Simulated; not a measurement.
The parent structure is InN in the wurtzite structure (space group P6_3mc, No. 186; a = 3.537 Å, c = 5.714 Å).

Now apply this change: an isotropic linear strain of −1.37 %, atoms relaxed at fixed cell.

Levels (PAW): PBEsol (420 eV, no spin-orbit coupling); r2SCAN (500 eV, scalar-relativistic without spin-orbit coupling).

The geometry is relaxed with PBEsol.

| Property | Value |
|---|---|
| PBEsol band gap | zero |
| PBEsol pressure | 6.2 GPa |

With r2SCAN at the same geometry, the band gap becomes 0.20 eV (PBEsol: zero); the pressure grows by 1.5 GPa (6.2 GPa → 7.7 GPa).

Single points use the geometry relaxed with PBEsol. Their cutoffs differ, which shifts pressures a little. A case with no gap was solved on a k-mesh chosen for an insulator, which is coarse for it. No phonon test of stability was made. All final runs are without spin polarisation. The zero or small gap of InN can change with the level of theory.
